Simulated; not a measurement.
## Computed energies of defects, surfaces and adsorbates: SiC (4H)

Computed with an electronic-structure code (plane waves, PAW), the program's default PAW set, cutoff 420 eV, 500 eV for r2SCAN. The structures are at rest with PBE, within the held lattices; other levels are single points on them. Neutral cells; Fermi-Dirac smearing of at most 0.10 eV in the solids, energies taken to zero width. The lattices are those relaxed with PBE, so at other levels the solids can be strained, which adds to the spread. Larger cells are relaxed from a start prepared with the learned potential CHGNet, on a coarser mesh till forces fall under 0.03 eV/Å, which some starts already meet. A dispersion term (D3(BJ), or D4 for r2SCAN) was computed beside these levels and is taken off wherever the name lacks it. The PAW files were made for PBE and serve at the other functionals too. Space groups of crystals are read within 0.01 Å. Nuclei at rest; no vibrational terms. No structure search was made; lower ones may exist. Spin-orbit coupling is left out. No Hubbard U is applied. Spin states are those reached from the starting moments, not proven ground states. Values are for these cell sizes. SiC:O_i (O_i amid 1 C and 1 Si) less SiC:O_i (O_i amid 3 Si); parallel moments: The state moves with the level: the second configuration (O_i amid 3 Si) has a net moment of 1.9 μB with r2SCAN and 1.7 μB with PBE. For some rows: mesh and cell size may move defect energies by 0.1 eV or more. For some rows: the value holds for the reservoirs listed; other chemical potentials shift it. For some rows a cell is symmetric and got no random move, so less symmetric positions weren't tried.

V_X is an empty X site, X_Y an X atom on a Y site, X_i an atom off the sites; brackets name the cell and the reservoirs that each value is measured against.

### Configurations in cells of SiC (4H) (eV)

Each row is the first configuration less the second in one cell.

```tsv
system	PBE	r2SCAN
SiC:O_i (O_i amid 1 C and 1 Si) less SiC:O_i (O_i amid 3 Si); parallel moments	-2.69	-2.91
```

r2SCAN differs from PBE by -0.22.

### Defect reactions in SiC (4H) (eV)

Each row is products less reactants, the perfect crystal making up the balance. Si (diamond) behind an arrow is no product but the reservoir that supplies the Si atom for the emptied Si site.

| system | PBE | r2SCAN |
|---|---|---|
| [H_i + V_Si; V_Si amid 4 C; H_i amid 1 C; 0.9 Å apart] → [H_i]; Si (diamond); Si35HC36: parallel moments | -2.55 | -2.46 |
| [Cu_Si] → [Cu_i]; Si (diamond); CuSi35C36: parallel moments | 1.04 | 1.03 |
| [C_Si + Si_C; 1.9 Å apart] → [C_Si] and [Si_C] | 2.16 | 2.33 |
| [Mg_Si] → [Mg_i]; Si (diamond) | 2.88 | 3.12 |
| [Pt_Si] → [Pt_i]; Si (diamond); PtSi35C36: parallel moments | 3.48 | 3.40 |
| [W_Si] → [W_i]; Si (diamond); WSi35C36: parallel moments | 5.38 | 5.78 |
| perfect crystal → [C_Si] and [Si_C] | 7.53 | 8.25 |
| perfect crystal → [C_i] and [V_C] | 11.43 | 12.29 |

With PBE the lowest row is [H_i + V_Si; V_Si amid 4 C; H_i amid 1 C; 0.9 Å apart] → [H_i]; Si (diamond); Si35HC36: parallel moments (-2.55) and the highest perfect crystal → [C_i] and [V_C] (11.43). r2SCAN differs from PBE by 0.30 on average (median 0.21, eight rows), most for perfect crystal → [C_i] and [V_C] (0.86), and keeps the order of all rows that lie clearly apart.

### Uncharged defects in SiC (4H) (eV)

Each row is a formation energy against the perfect crystal and the reservoirs in brackets; V_X is an empty X site, X_Y an X atom on a Y site, X_i an atom off the sites.

| system | PBE | r2SCAN |
|---|---|---|
| Al_Si (200 sites; Si (diamond); Al (fcc)) | 1.66 | 1.64 |
| B_Si (72 sites; Si (diamond); B (R-3m)) | 2.40 | 2.83 |
| C_Si + Si_C (128 sites; 1.9 Å apart) | 5.37 | 5.92 |
| V_C + V_Si (192 sites; V_C amid 4 Si; V_Si amid 4 C; 1.9 Å apart); parallel moments | 7.43 | 7.81 |
| V_Si (72 sites; V_Si amid 4 C; Si (diamond)); parallel moments | 7.51 | 7.86 |
| V_Si (200 sites; V_Si amid 4 C; Si (diamond)); parallel moments | 7.82 | 8.09 |
| 2 Si_i + V_Si (128 sites; V_Si amid 4 C; Si_i amid 3 C and 3 Si; Si_i amid 3 C and 3 Si; 1.2 Å apart; Si (diamond)) | 9.34 | 9.92 |

With PBE the lowest row is Al_Si (200 sites; Si (diamond); Al (fcc)) (1.66) and the highest 2 Si_i + V_Si (128 sites; V_Si amid 4 C; Si_i amid 3 C and 3 Si; Si_i amid 3 C and 3 Si; 1.2 Å apart; Si (diamond)) (9.34). r2SCAN differs from PBE by 0.36 on average (median 0.38, seven rows), most for 2 Si_i + V_Si (128 sites; V_Si amid 4 C; Si_i amid 3 C and 3 Si; Si_i amid 3 C and 3 Si; 1.2 Å apart; Si (diamond)) (0.58), and keeps the order of all rows that lie clearly apart.

The program is a quantum-chemistry and plane-wave code.
